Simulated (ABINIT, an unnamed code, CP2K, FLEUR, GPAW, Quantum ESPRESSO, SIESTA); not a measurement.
## Code comparison for CaC2 (I4/mmm, 3 atoms in the cell)

Self-consistent single point, at a second geometry (lattice scaled by 0.98). First geometry:

```
CaC2
1.0
   -1.93430     1.93430     3.20211
    1.93430    -1.93430     3.20211
    1.93430     1.93430    -3.20211
Ca C
1 2
Cartesian
  0.00000   0.00000   0.00000
  0.00000   0.00000   3.82902
  0.00000   0.00000   2.57520
```

Shared settings, as the unnamed code writes them: kpoints.mp_grid.grid = 12 12 12; scf.occupations.method = fixed. Potentials and cutoffs stand in the table.

```json
[
 {"code": "ABINIT", "model": "LDA (PW92), PAW (JTH v2.0 LDA PAW)", "ΔF from the first geometry (meV/atom)": "-8.5", "pressure (GPa)": "1.62", "largest force (eV/Å)": "2.064", "gap on the mesh (eV)": "1.038", "cutoff": "21 Ha"},
 {"code": "CP2K", "model": "LDA (Pade form), GPW, DZVP-MOLOPT-SR-GTH basis, GTH-PADE potentials (GTH_POTENTIALS)", "ΔF from the first geometry (meV/atom)": "-10.5", "pressure (GPa)": "1.43", "largest force (eV/Å)": "1.982", "gap on the mesh (eV)": "0.979", "cutoff": "grid 500 Ry"},
 {"code": "unnamed code", "model": "LDA (PW92), default PAW files made with PBE", "ΔF from the first geometry (meV/atom)": "-9.4", "pressure (GPa)": "1.22", "largest force (eV/Å)": "1.947", "gap on the mesh (eV)": "1.053", "cutoff": "420 eV"},
 {"code": "GPAW", "model": "LDA (Perdew-Wang 92), GPAW PAW datasets LDA (gpaw-data 1.0.1)", "ΔF from the first geometry (meV/atom)": "-7.0", "pressure (GPa)": "–", "largest force (eV/Å)": "1.988", "gap on the mesh (eV)": "1.060", "cutoff": "950 eV"},
 {"code": "SIESTA", "model": "LDA PW92, numerical atomic orbitals TZP, PseudoDojo LDA standard norm-conserving potentials (rewritten from UPF to PSML)", "ΔF from the first geometry (meV/atom)": "48.2", "pressure (GPa)": "11.91", "largest force (eV/Å)": "4.307", "gap on the mesh (eV)": "1.639", "cutoff": "grid 300 Ry"},
 {"code": "FLEUR", "model": "LDA (Perdew-Zunger), all-electron FLAPW (FLEUR), scalar-relativistic valence", "ΔF from the first geometry (meV/atom)": "-11.5", "pressure (GPa)": "–", "largest force (eV/Å)": "2.484", "gap on the mesh (eV)": "0.992", "cutoff": "Kmax 4 1/bohr"},
 {"code": "Quantum ESPRESSO", "model": "LDA (PZ), GBRV 1.5 ultrasoft (LDA) pseudopotentials", "ΔF from the first geometry (meV/atom)": "-7.7", "pressure (GPa)": "1.68", "largest force (eV/Å)": "2.161", "gap on the mesh (eV)": "1.062", "cutoff": "40 Ry"}
]
```

A dash marks a value that a program does not give, or that is left out as unsure.

Gaps are read on the mesh.

The spread over the programs that give each value: ΔF from the first geometry within 59.7 meV/atom; pressure within 10.69 GPa; largest force within 2.360 eV/Å; gap on the mesh within 0.660 eV.

CP2K and SIESTA use small atom-centred bases, whose incompleteness enters pressures, forces and empty levels differently from a plane-wave cutoff. FLEUR treats all electrons, but the usual bases taken here (sphere radii, linearisation, local orbitals, empty states) were not tested for convergence, so the values are no reference for the others. The unnamed code's pressure is given at a fixed set of plane waves, as the other plane-wave codes print theirs; with its correction for the finite basis it is 1.52 GPa (the shift of 0.29 GPa shows how far the cutoff is from converged). The pressure of GPAW is left out: its cutoff lies under the one at which its stress was checked. The same LDA comes in different parametrisations, which differ slightly. In the pressure, SIESTA (by 10.29) lies more than 1 GPa from the median of the plane-wave programs. In the gap, SIESTA (by 0.583) lies more than 0.12 eV from the median of the plane-wave programs. In the largest force, SIESTA (by 2.281), FLEUR (by 0.458) and, far less, Quantum ESPRESSO lie more than 0.08 eV/Å from the median of the plane-wave programs.

The starting cell comes from a database of computed structures (which also holds hypothetical and non-ambient phases and stackings), without a prior relaxation at this level. For this run, on top of that: lattice scaled by 0.98.

Keys are those of the unnamed code.
